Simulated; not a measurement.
A 64-atom cell of C on the N site in rock-salt TaN, charge 0, off equilibrium (a step of a relaxation). The numbers are results of PBE, PAW (plane waves to 420 eV), not measurements. 4×4×4 shifted k-points, no spin polarisation. The relaxation began from host sites. No random moves were made, so the site's symmetry is held.

```
64
Lattice="8.834 0.000 0.000 0.000 8.834 0.000 0.000 0.000 8.834" Properties=species:S:1:pos:R:3 pbc="T T T"
Ta     0.000     0.000     0.000
Ta     0.000     2.209     2.209
Ta     2.209     0.000     2.209
Ta     2.209     2.209     0.000
C      0.000     0.000     2.209
N      0.000     2.209     0.000
N      2.209     0.000     0.000
N      2.209     2.209     2.209
Ta     0.000     0.000     4.417
Ta     0.000     2.209     6.626
Ta     2.209     0.000     6.626
Ta     2.209     2.209     4.417
N      0.000     0.000     6.626
N      0.000     2.209     4.417
N      2.209     0.000     4.417
N      2.209     2.209     6.626
Ta     0.000     4.417     0.000
Ta     0.000     6.626     2.209
Ta     2.209     4.417     2.209
Ta     2.209     6.626     0.000
N      0.000     4.417     2.209
N      0.000     6.626     0.000
N      2.209     4.417     0.000
N      2.209     6.626     2.209
Ta     0.000     4.417     4.417
Ta     0.000     6.626     6.626
Ta     2.209     4.417     6.626
Ta     2.209     6.626     4.417
N      0.000     4.417     6.626
N      0.000     6.626     4.417
N      2.209     4.417     4.417
N      2.209     6.626     6.626
Ta     4.417     0.000     0.000
Ta     4.417     2.209     2.209
Ta     6.626     0.000     2.209
Ta     6.626     2.209     0.000
N      4.417     0.000     2.209
N      4.417     2.209     0.000
N      6.626     0.000     0.000
N      6.626     2.209     2.209
Ta     4.417     0.000     4.417
Ta     4.417     2.209     6.626
Ta     6.626     0.000     6.626
Ta     6.626     2.209     4.417
N      4.417     0.000     6.626
N      4.417     2.209     4.417
N      6.626     0.000     4.417
N      6.626     2.209     6.626
Ta     4.417     4.417     0.000
Ta     4.417     6.626     2.209
Ta     6.626     4.417     2.209
Ta     6.626     6.626     0.000
N      4.417     4.417     2.209
N      4.417     6.626     0.000
N      6.626     4.417     0.000
N      6.626     6.626     2.209
Ta     4.417     4.417     4.417
Ta     4.417     6.626     6.626
Ta     6.626     4.417     6.626
Ta     6.626     6.626     4.417
N      4.417     4.417     6.626
N      4.417     6.626     4.417
N      6.626     4.417     4.417
N      6.626     6.626     6.626
```

Question: Which atoms (counted from 1) feel the largest forces, and how much energy is released by the end of this relaxation?

Answer: 
```json
[
 {"atom": "Ta1", "Fx": "0.00", "Fy": "0.00", "Fz": "0.51", "size (eV/Å)": "0.51"},
 {"atom": "Ta2", "Fx": "0.00", "Fy": "-0.51", "Fz": "0.00", "size (eV/Å)": "0.51"},
 {"atom": "Ta3", "Fx": "-0.51", "Fy": "0.00", "Fz": "0.00", "size (eV/Å)": "0.51"},
 {"atom": "Ta9", "Fx": "0.00", "Fy": "0.00", "Fz": "-0.51", "size (eV/Å)": "0.51"},
 {"atom": "Ta18", "Fx": "0.00", "Fy": "0.51", "Fz": "0.00", "size (eV/Å)": "0.51"},
 {"atom": "Ta35", "Fx": "0.51", "Fy": "0.00", "Fz": "0.00", "size (eV/Å)": "0.51"}
]
```
Relaxation lowers the energy by 0.063 eV.
